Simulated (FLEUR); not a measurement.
Equation of state of rock-salt MgO (space group 225): energy against volume (FLEUR, PBE)

```yaml
crystal:
  lattice:
    - [0.00000, 2.06757, 2.06757]
    - [2.06757, 0.00000, 2.06757]
    - [2.06757, 2.06757, 0.00000]
  atoms:
    - { symbol: Mg, position: [0.00000, 0.00000, 0.00000] }
    - { symbol: O, position: [0.50000, 0.50000, 0.50000] }
```

Method: PBE, all-electron FLAPW (FLEUR), scalar-relativistic valence (FLEUR). Settings: Kmax = 4.56 1/bohr; GmaxXC = 22.8 1/bohr; xcFunctional = pbe; jspins = 1; l_soc = F; mode = hist; fermiSmearingEnergy = 0.00036749 Htr; mesh (inpgen div1-3) = 13 13 13; inpgen gamma flag = false; Gmax = 22.8 1/bohr; numbands = 0; maxIterBroyd = 25; imix = Anderson; alpha = 0.05; precondParam = 0; minDistance = 1e-05 me/bohr^3. The cell above is the first row's. The rows scale it uniformly. In all rows fractional positions and the k mesh are held. E is the free energy at the stated smearing, counted from the lowest row.

| V (Å^3/atom) | E (meV/atom) |
|---|---|
| 8.839 | ? |
| 9.031 | 23.08 |
| 9.223 | 10.99 |
| 9.415 | 3.48 |
| 9.607 | 0.00 |
| 9.799 | 0.24 |
| 9.991 | 3.94 |
| 10.184 | 10.57 |
| 10.376 | 20.03 |

Q: Fit E against V with the third-order Birch-Murnaghan form, a cubic in V^(-2/3), and predict the withheld value at V = 8.839.

A: With u = V^(-2/3) - 0.220, the rows have u = 0.010591, 0.007380, 0.004278, 0.001280, -0.001620, -0.004427, -0.007159, -0.009793. Least squares gives E = -0.311 - 19.07·u + 210202·u² + 10658·u³. Residuals (row less fit): 0.002, -0.011, 0.025, -0.009, -0.032, 0.048, -0.025, 0.005; standard error 0.034 (degrees of freedom: 4). Its minimum lies at u = 0.000045, so V0 = (0.220045)^(-3/2) = 9.688. There d²E/du² = 420400 and d³E/du³ = 63950, so B0 = (4/9) × 9.688^(-7/3) × 420400 × 0.160218 = 150 GPa (the last factor turns the table's units into GPa), and B0' = 4 + (2/3) × 0.220045 × (63950)/420400 = 4.0. At the withheld row, u = 0.013919, so E = -0.311 - 19.07 × 0.013919 + 210202 × 0.013919² + 10658 × 0.013919³ = 40.177 meV/atom. The calculation gives 40.22 meV/atom, 0.043 meV/atom above the prediction (0.1 % of the range of E in the table). The row lies outside the fitted rows, so this is an extrapolation. From the scatter of the fitted rows alone, a prediction at this place has a standard error of 0.102 meV/atom, so the miss is 0.4 times that.

Carrying the step between the two nearest rows on in a straight line would have given 35.17, off by 5.05; series whose last step already gives the withheld value aren't shown. The scan was laid around a cell of about the measured size, scaled by a guess for this functional. The runs keep the symmetry of the cell, so they don't test it for distortions. Values depend on the basis (sphere radii, cutoffs, local orbitals), which need not be converged. Cutoffs and mesh are single choices, not tested for convergence of this quantity. Series with a scatter that would blur these digits, or in which a gap closes, are not shown. Nor are scans whose minimum lies at an end fitted in this form.
